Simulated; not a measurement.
A relaxation of cell and atoms of SrAlSi (P-6m2, 3 atoms in the cell) with the program.

Level of theory: PBEsol, PAW files made with PBE (plane waves).

```
CELL_PARAMETERS angstrom
      4.24978     0.00000     0.00000
     -2.12489     3.68042     0.00000
      0.00000     0.00000     4.77950
ATOMIC_POSITIONS crystal
  Sr 0.00000 0.00000 0.00000
  Al 0.66667 0.33333 0.50000
  Si 0.33333 0.66667 0.50000
```

Reference input (self-consistent single point, DFT, PBEsol, plane waves, PAW files made with PBE): kpoints.mp_grid.grid = 6 6 5; hamiltonian.xc = pbesol; hamiltonian.pseudopotentials = {kind: paw} (the program's default PAW files); scf.occupations.method = gaussian; scf.occupations.width = 0.0073 Ry. This run's input differs from it in these lines:

```diff
@@ -16,2 +16,4 @@
   occupations: { method: gaussian, width: 0.0073 Ry }
+relax:
+  cell: {}
 output:
```

The program printed (abridged):

```
   [... SCF lines of the steps left out ...]
relax step   1: F+E_penalty+E_count = -4639.51117427 eV  Δ(F+E_penalty+E_count) = +0.000e0 eV  max|allowed force component| = 6.785e-17 eV/Å  Δτ_max = 0.0000 Å  P = -1.343 GPa  Ω = 74.756 Å³  (7 SCF iters, dr2 threshold 1.00e-7 eV, accepted)
relax step   2: F+E_penalty+E_count = -4639.52934056 eV  Δ(F+E_penalty+E_count) = -1.817e-2 eV  max|allowed force component| = 9.869e-17 eV/Å  Δτ_max = 0.0000 Å  P = -0.125 GPa  Ω = 72.500 Å³  energy of the carried Pulay correction = +1.366e-4 eV  [...]
relax step   3: F+E_penalty+E_count = -4639.52989348 eV  Δ(F+E_penalty+E_count) = -5.529e-4 eV  max|allowed force component| = 6.785e-17 eV/Å  Δτ_max = 0.0000 Å  P = +0.048 GPa  Ω = 72.118 Å³  energy of the carried Pulay correction = +1.608e-4 eV  [...]
relax step   4: F+E_penalty+E_count = -4639.52990164 eV  Δ(F+E_penalty+E_count) = -8.156e-6 eV  max|allowed force component| = 6.785e-17 eV/Å  Δτ_max = 0.0000 Å  P = +0.001 GPa  Ω = 72.189 Å³  energy of the carried Pulay correction = +1.565e-4 eV  [...]
relax step   5: F+E_penalty+E_count = -4639.52978788 eV  Δ(F+E_penalty+E_count) = +1.138e-4 eV  max|allowed force component| = 6.785e-17 eV/Å  Δτ_max = 0.0000 Å  P = -0.002 GPa  Ω = 72.189 Å³  stress off target by 5.72e-3 GPa  SCF on the basis [...]
basis re-selected at this cell: Δ(F+E_penalty+E_count) = +1.138e-4 eV, ΔP = -0.003 GPa vs the last step
the relaxation is at rest under the 12 symmetry operations that the run kept from its start: a minimum is not shown …
Stability not checked: this state was not tested for a lower state beside it, because too few of the mixer's solves of this state at the end of the SCF gave a …
Free energy (F): -4639.529788 eV
Internal energy: -4639.519295 eV  (E = F + TS)
   [... lines left out ...]
Fermi energy:    7.375619 eV
   [... lines left out ...]
  cell:  # Å, volume = 72.1894 Å³
    - [4.2457032031541955, 0.0, 0.0]
    - [-2.1228516015770977, 3.676886830860497, 0.0]
    - [0.0, 0.0, 4.624274595113295]
  atoms:
    - { symbol: Sr, position: [-7.338170844311204e-34, -1.069839787057314e-33, 0.0] }
    - { symbol: Al, position: [0.6666666666666665, 0.33333333333333326, 0.4999999999999998] }
    - { symbol: Si, position: [0.3333333333333332, 0.6666666666666665, 0.4999999999999998] }
```

The run converged. 

Summary of the result:
- Free energy E − TS (on the zero of these files) = -4639.5298 eV
- Fermi level (on the code's own zero) = 7.38 eV
- Pressure = 0.00 GPa
- Final cell = a = 4.2457 Å, b = 4.2457 Å, c = 4.6243 Å, α = 90.00°, β = 90.00°, γ = 120.00°
- Final volume per atom = 24.06 Å³
- Relaxation steps = 5

The starting cell comes from a database of computed structures (which also holds hypothetical and non-ambient phases and stackings), without a prior relaxation at this level. The relaxation keeps the symmetry of its start, so its end need not be a minimum. The program's pressure includes its estimate of the finite-basis (Pulay) stress.

Keys are those of the program.
